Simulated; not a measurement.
# Magnetic orders in ZrVF6

Base system: ZrVF6 (space group Fm-3m, No. 225; a = 8.161 Å; ferromagnetic).

Each order is relaxed in cell and atoms; arrows give the starting signs on the magnetic atoms.

Level of theory: PBEsol+U (U_eff on d states: V 3.25 eV), no spin-orbit coupling.

```tsv
variant	shortest interatomic distance	band gap
base	2.007 Å	2.91 eV
non-magnetic	1.982 Å	(withheld)
↑↓ start, q = (0, 0, 1/2), 16 atoms	2.007 Å	3.01 eV
↑↓ start, q = (0, 1/2, 1/2), 16 atoms	2.007 Å	(withheld)
```

Q: Some entries are withheld; estimate them.

A: 
- non-magnetic, band gap: zero
- ↑↓ start, q = (0, 1/2, 1/2), 16 atoms, band gap: 2.93 eV

The magnetic state is the one reached from the starting moments; the real material's order can differ, and small cells can't hold many antiferromagnetic ones. Whether these cells are dynamically stable was not tested. Where the two band edges lie in opposite spin channels, the gap is a spin-flip gap. Spin-polarised in the final run: base, ↑↓ start, q = (0, 0, 1/2), 16 atoms and ↑↓ start, q = (0, 1/2, 1/2), 16 atoms; the other runs are not. The U values are a database's picks, fitted on other projectors than the ortho-atomic ones used here.
